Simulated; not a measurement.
Step 2 of the relaxation of Ti vacancy + Al on the Ti site in hcp Ti, charge 0: positions (Å) and forces (eV/Å). These are PBE, PAW (plane waves to 420 eV) values and carry that method's errors. 4×4×4 shifted k-points, no spin polarisation. The relaxation began from host sites. No random moves were made, so the site's symmetry is held.

```
47
Lattice="8.8159 0.0000 0.0000 0.0000 10.1797 0.0000 0.0000 0.0000 9.3031" Properties=species:S:1:pos:R:3:forces:R:3 pbc="T T T"
Al     0.0000     3.3501     3.4756    0.0000    0.2711    0.0543
Ti     1.4567     0.9710     3.4327    0.0638   -0.3636   -0.0034
Ti     1.5003     4.1329     1.1653   -0.1481    0.1585    0.0116
Ti     0.0000     1.7070     5.8163    0.0000   -0.0524   -0.0226
Ti     0.0000     3.3851     8.1197    0.0000   -0.0086    0.0718
Ti     1.4510     0.8652     8.1662   -0.0220   -0.0353   -0.0134
Ti     1.4332     4.2151     5.8085   -0.0273    0.1396   -0.0083
Ti     0.0000     6.8289     1.1320    0.0000   -0.1202    0.1399
Ti     0.0000     8.5371     3.5157    0.0000   -0.1465   -0.1248
Ti     1.3997     5.8730     3.4731    0.2752    0.1995    0.0401
Ti     1.3891     9.3333     1.1630    0.3235    0.0223    0.0190
Ti     0.0000     6.8550     5.8363    0.0000   -0.2518   -0.1242
Ti     0.0000     8.4974     8.1065    0.0000    0.0759    0.1225
Ti     1.4644     5.8920     8.1442    0.0516    0.0920   -0.0175
Ti     1.4795     9.4025     5.8130    0.0463   -0.0925   -0.0245
Ti     2.9764     1.7623     1.1328   -0.0268   -0.2801    0.1281
Ti     2.9023     3.3572     3.5456    0.2192    0.1429   -0.1525
Ti     4.4080     0.8456     3.4619    0.0000   -0.0022    0.1613
Ti     4.4080     4.2124     1.1897    0.0000    0.1854   -0.0650
Ti     2.9546     1.6368     5.8534   -0.0700    0.1205   -0.1118
Ti     2.9239     3.4032     8.1160    0.0883    0.0326    0.0779
Ti     4.4080     0.8521     8.1686    0.0000   -0.1397   -0.1520
Ti     4.4080     4.2255     5.8217    0.0000    0.1736    0.0360
Ti     2.9137     6.7645     1.1739    0.1298   -0.0570    0.0105
Ti     2.9142     8.5047     3.4692    0.0346    0.0029    0.0172
Ti     4.4080     5.9443     3.5059    0.0000    0.0135    0.0127
Ti     4.4080     9.3309     1.1506    0.0000   -0.0051    0.0111
Ti     2.9074     6.7891     5.8080   -0.0210   -0.0372   -0.0130
Ti     2.9112     8.4943     8.1594   -0.0234   -0.0471   -0.0254
Ti     4.4080     5.9634     8.1464    0.0000    0.0748   -0.0090
Ti     4.4080     9.2883     5.8152    0.0000   -0.0638    0.0189
Ti     5.8395     1.7623     1.1328    0.0268   -0.2801    0.1281
Ti     5.9136     3.3572     3.5456   -0.2192    0.1429   -0.1525
Ti     7.3592     0.9710     3.4327   -0.0638   -0.3636   -0.0034
Ti     7.3156     4.1329     1.1653    0.1481    0.1585    0.0116
Ti     5.8613     1.6368     5.8534    0.0700    0.1205   -0.1118
Ti     5.8920     3.4032     8.1160   -0.0883    0.0326    0.0779
Ti     7.3649     0.8652     8.1662    0.0220   -0.0353   -0.0134
Ti     7.3827     4.2151     5.8085    0.0273    0.1396   -0.0083
Ti     5.9022     6.7645     1.1739   -0.1298   -0.0570    0.0105
Ti     5.9017     8.5047     3.4692   -0.0346    0.0029    0.0172
Ti     7.4162     5.8730     3.4731   -0.2752    0.1995    0.0401
Ti     7.4268     9.3333     1.1630   -0.3235    0.0223    0.0190
Ti     5.9085     6.7891     5.8080    0.0210   -0.0372   -0.0130
Ti     5.9048     8.4943     8.1594    0.0234   -0.0471   -0.0254
Ti     7.3515     5.8920     8.1442   -0.0516    0.0920   -0.0175
Ti     7.3364     9.4025     5.8130   -0.0463   -0.0925   -0.0245
```

The cell's energy here lies 0.13 eV above the relaxed end, reached after 6 steps.
